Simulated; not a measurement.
AlCo: thickness series

The reference is AlCo in the CsCl type structure (space group Pm-3m, No. 221; a = 2.824 Å; weakly magnetic (sensitive to the mesh)). Axes: x, y, z lie along the cube axes.

Free-standing slabs (2 atom(s) a layer) normal to [110] with 15 Å of vacuum; in-plane cell held at bulk.

Computed with r2SCAN, spin-orbit coupling left out.

Notes on the quantities. excess energy per area of both faces: slab less bulk energy over the cell's area: twice a surface energy; uncertain by up to 0.2 J/m²; layer's space group: with vacuum.

```json
[
 {"variant": "base", "magnetic state": "weakly magnetic (sensitive to the mesh)", "largest site moment": "0.13 μB", "excess energy per area of both faces": "–", "layer's space group": "–", "shortest interatomic distance": "2.446 Å"},
 {"variant": "1 layer", "magnetic state": "ferromagnetic", "largest site moment": "1.73 μB", "excess energy per area of both faces": "–", "layer's space group": "Pmmm (No. 47)", "shortest interatomic distance": "2.446 Å"},
 {"variant": "2 layers", "magnetic state": "ferromagnetic", "largest site moment": "1.32 μB", "excess energy per area of both faces": "4.66 J/m²", "layer's space group": "Pmma (No. 51)", "shortest interatomic distance": "2.451 Å"},
 {"variant": "3 layers", "magnetic state": "ferromagnetic", "largest site moment": "1.03 μB", "excess energy per area of both faces": "4.7 J/m²", "layer's space group": "Pmmm (No. 47)", "shortest interatomic distance": "2.428 Å"},
 {"variant": "4 layers", "magnetic state": "ferromagnetic", "largest site moment": "1.14 μB", "excess energy per area of both faces": "4.6 J/m²", "layer's space group": "Pmma (No. 51)", "shortest interatomic distance": "2.422 Å"},
 {"variant": "6 layers", "magnetic state": "ferromagnetic", "largest site moment": "1.18 μB", "excess energy per area of both faces": "4.6 J/m²", "layer's space group": "Pmma (No. 51)", "shortest interatomic distance": "2.414 Å"},
 {"variant": "7 layers", "magnetic state": "ferrimagnetic", "largest site moment": "1.20 μB", "excess energy per area of both faces": "4.6 J/m²", "layer's space group": "Pmmm (No. 47)", "shortest interatomic distance": "2.416 Å"}
]
```

Other magnetic orders, which the real material may have, were not ruled out. The excess energy carries the mismatch between the slab's and the bulk's meshes. Whether these cells are dynamically stable was not tested. Seeded moments were not kept for the base and 7 layers.
